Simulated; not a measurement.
The parent structure is KNbO₃ (space group P4mm, No. 99; a = 3.9753 Å, c = 4.1075 Å). Axes: x, y, z lie along a, b, c of the conventional cell.

The values are results of r2SCAN, no SOC, not measurements.

Strains are applied to the cell and any free atomic positions relax; under biaxial strain the out-of-plane vector relaxes too.

One change was made to it. Results:

| quantity | base | after |
|---|---|---|
| energy relative to the base (free energy F) | 0 meV/atom | +1.4 meV/atom |
| smallest direct gap | 2.90 eV | 2.83 eV |

Q: What was done to the base?
(A) tensor shear ε_xy = +0.93 %
(B) biaxial strain −3.04 %, plane normal [001], relaxed out of plane
(C) isotropic strain +1.63 %
(D) uniaxial strain ε_xx = +5.88 %

A: A, tensor shear ε_xy = +0.93 %. For comparison, the energy relative to the base in the other runs: isotropic strain +1.63 % gives +14 meV/atom; biaxial strain −3.04 %, plane normal [001], relaxed out of plane gives +25 meV/atom; uniaxial strain ε_xx = +5.88 % gives +45 meV/atom.

No phonon test of stability was made. This is not the structure that KNbO3 has at room temperature and ambient pressure.
